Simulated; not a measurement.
Electronic density of states of amorphous Al$_{28}$O$_{47}$Ta$_{2}$, density 3.62 g/cm³, on a 2×2×2 Γ-centred mesh with a Gaussian width of 0.1 eV; energies count from the Fermi level, whose place inside the gap is arbitrary. Cell and mesh are small, so fine structure isn't converged. Method: PBE, scalar-relativistic without spin-orbit coupling (plane waves to 420 eV, PAW). Sampling: a 2×2×2 Γ-centred mesh; Fermi-Dirac width 0.02 eV; no spin polarisation. At PBE the levels at the filled edge of the gap are localised (band-tail or defect states), and the nearest spread-out levels lie 4.0 eV apart at the zone centre.

It comes from a melt-quench run on a machine-learned potential (CHGNet), relaxed afterwards by DFT. O atoms were pushed apart under 1.9 Å during the dynamics, to hinder bonds among them. The hot cell started wider than the set density and was brought back towards it in steps. It is the lowest in DFT energy of 2 quenches. It is a model cell: composition and starting density were chosen by hand, and all elements were melted together. No dispersion term was used. Its density started from a set value of 3.62 and ended at 3.62 g/cm³. Cooling (nominally 410 K/ps over its main leg) ran many orders faster than in experiment, which tends to leave more defects and strain. A cell of this size samples the disorder only roughly. The volume was held where the preparation left it and the shape relaxed, at a PBE pressure of 1.4 GPa. Stress components on the final sampling reach 1.4 GPa.

(E - EF (eV), states/(eV atom)): (-12.00, 0.00); (-11.90, 0.00); (-11.80, 0.00); (-11.70, 0.00); (-11.60, 0.00); (-11.50, 0.00); (-11.40, 0.00); (-11.30, 0.00); (-11.20, 0.00); (-11.10, 0.00); (-11.00, 0.00); (-10.90, 0.00); (-10.80, 0.00); (-10.70, 0.00); (-10.60, 0.00); (-10.50, 0.00); (-10.40, 0.00); (-10.30, 0.00); (-10.20, 0.00); (-10.10, 0.00); (-10.00, 0.00); (-9.90, 0.00); (-9.80, 0.00); (-9.70, 0.00); (-9.60, 0.00); (-9.50, 0.00); (-9.40, 0.00); (-9.30, 0.00); (-9.20, 0.00); (-9.10, 0.00); (-9.00, 0.00); (-8.90, 0.00); (-8.80, 0.00); (-8.70, 0.04); (-8.60, 0.17); (-8.50, 0.25); (-8.40, 0.20); (-8.30, 0.25); (-8.20, 0.28); (-8.10, 0.32); (-8.00, 0.39); (-7.90, 0.43); (-7.80, 0.42); (-7.70, 0.48); (-7.60, 0.44); (-7.50, 0.38); (-7.40, 0.37); (-7.30, 0.38); (-7.20, 0.41); (-7.10, 0.43); (-7.00, 0.47); (-6.90, 0.48); (-6.80, 0.46); (-6.70, 0.47); (-6.60, 0.49); (-6.50, 0.51); (-6.40, 0.55); (-6.30, 0.55); (-6.20, 0.54); (-6.10, 0.55); (-6.00, 0.57); (-5.90, 0.57); (-5.80, 0.56); (-5.70, 0.54); (-5.60, 0.56); (-5.50, 0.58); (-5.40, 0.57); (-5.30, 0.59); (-5.20, 0.61); (-5.10, 0.65); (-5.00, 0.70); (-4.90, 0.68); (-4.80, 0.64); (-4.70, 0.65); (-4.60, 0.65); (-4.50, 0.63); (-4.40, 0.67); (-4.30, 0.71); (-4.20, 0.71); (-4.10, 0.72); (-4.00, 0.75); (-3.90, 0.73); (-3.80, 0.67); (-3.70, 0.68); (-3.60, 0.72); (-3.50, 0.72); (-3.40, 0.73); (-3.30, 0.76); (-3.20, 0.69); (-3.10, 0.65); (-3.00, 0.67); (-2.90, 0.67); (-2.80, 0.66); (-2.70, 0.59); (-2.60, 0.53); (-2.50, 0.52); (-2.40, 0.55); (-2.30, 0.52); (-2.20, 0.45); (-2.10, 0.36); (-2.00, 0.25); (-1.90, 0.26); (-1.80, 0.18); (-1.70, 0.03); (-1.60, 0.00); (-1.50, 0.00); (-1.40, 0.00); (-1.30, 0.00); (-1.20, 0.00); (-1.10, 0.00); (-1.00, 0.00); (-0.90, 0.00); (-0.80, 0.00); (-0.70, 0.00); (-0.60, 0.00); (-0.50, 0.00); (-0.40, 0.00); (-0.30, 0.00); (-0.20, 0.00); (-0.10, 0.00); (0.00, 0.00); (0.10, 0.00); (0.20, 0.00); (0.30, 0.00); (0.40, 0.00); (0.50, 0.00); (0.60, 0.00); (0.70, 0.00); (0.80, 0.00); (0.90, 0.00); (1.00, 0.00); (1.10, 0.00); (1.20, 0.00); (1.30, 0.00); (1.40, 0.00); (1.50, 0.00); (1.60, 0.00); (1.70, 0.01); (1.80, 0.07); (1.90, 0.22); (2.00, 0.19); (2.10, 0.08); (2.20, 0.19); (2.30, 0.27); (2.40, 0.19); (2.50, 0.10); (2.60, 0.03); (2.70, 0.06); (2.80, 0.05); (2.90, 0.04); (3.00, 0.04); (3.10, 0.06); (3.20, 0.06); (3.30, 0.06); (3.40, 0.12); (3.50, 0.17); (3.60, 0.12); (3.70, 0.11); (3.80, 0.14); (3.90, 0.12); (4.00, 0.10); (4.10, 0.11); (4.20, 0.17); (4.30, 0.20); (4.40, 0.23); (4.50, 0.23); (4.60, 0.23); (4.70, 0.19); (4.80, 0.16); (4.90, 0.19); (5.00, 0.22); (5.10, 0.22); (5.20, 0.22); (5.30, 0.20); (5.40, 0.25); (5.50, 0.31); (5.60, 0.33); (5.70, 0.28); (5.80, 0.26); (5.90, 0.31); (6.00, 0.38); (6.10, 0.34)

The level gap on this mesh is 3.61 eV; the broadening fills part of it in the curve.
